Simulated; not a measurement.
```yaml
crystal:
  lattice:
    - [4.21436, 0.00000, 0.00000]
    - [-2.10718, 3.64974, 0.00000]
    - [0.00000, 0.00000, 30.31585]
  atoms:
    - { symbol: Ga, position: [0.00000, 0.00000, 0.99587] }
    - { symbol: As, position: [0.00000, 0.00000, 0.07815] }
    - { symbol: Ga, position: [0.33333, 0.66667, 0.10365] }
    - { symbol: As, position: [0.33333, 0.66667, 0.18592] }
    - { symbol: Ga, position: [0.66667, 0.33333, 0.21153] }
    - { symbol: As, position: [0.66667, 0.33333, 0.29381] }
    - { symbol: Ga, position: [0.00000, 0.00000, 0.31936] }
    - { symbol: As, position: [0.00000, 0.00000, 0.40126] }
    - { symbol: In, position: [0.33333, 0.66667, 0.43379] }
    - { symbol: P, position: [0.33333, 0.66667, 0.51861] }
    - { symbol: In, position: [0.66667, 0.33333, 0.54719] }
    - { symbol: P, position: [0.66667, 0.33333, 0.63214] }
    - { symbol: In, position: [0.00000, 0.00000, 0.66066] }
    - { symbol: P, position: [0.00000, 0.00000, 0.74562] }
    - { symbol: In, position: [0.33333, 0.66667, 0.77418] }
    - { symbol: P, position: [0.33333, 0.66667, 0.85915] }
    - { symbol: In, position: [0.66667, 0.33333, 0.88776] }
    - { symbol: P, position: [0.66667, 0.33333, 0.97314] }
```

Levels used, each named beside its values: PBE (plane waves to 420 eV, PAW); r2SCAN (plane waves to 500 eV, PAW); HSE06 (plane waves to 420 eV, PAW); HSE06 with spin-orbit coupling (plane waves to 420 eV, PAW). Geometries and values that name no level are of the first. Values not marked SOC have no spin–orbit coupling; PBE gaps are too small against experiment. Its k-point mesh 9×9×1, Fermi–Dirac width 0.01 eV. HSE06 ran on meshes of its own (6×6×1); its edges and gaps are taken over the mesh and over extra points off it, mostly where PBE has its edges.

### Question
This cell holds two materials in layers. Name them, and give its gap.

### Answer
A (111) superlattice of 4 double layers of GaAs and 5 of InP (both in the zinc blende type), in-plane lattice that of InP; the cell holds Ga4As4In5P5. PBE closes its gap, so the slopes of the potential, which are PBE's, are those of a gapless state and may differ from those of a gapped one.
```
Quantity                                                                                  Value
------------------------------------------------------------------------  ---------------------
strain of bulk GaAs held on this lattice, in plane and along the normal   +3.73 %, then -1.45 %
PBE gap of the superlattice over the mesh and listed points off it                         none
slope of the mean potential energy in GaAs                                       -1.4 MV/cm × e
slope of the mean potential energy in InP                                        +1.4 MV/cm × e
HSE06 gap of the superlattice over the mesh and listed points off it                    0.57 eV
r2SCAN gap of the superlattice over the mesh and listed points off it                   0.27 eV
HSE06+SOC gap of the superlattice over the mesh and listed points off it                0.46 eV
```
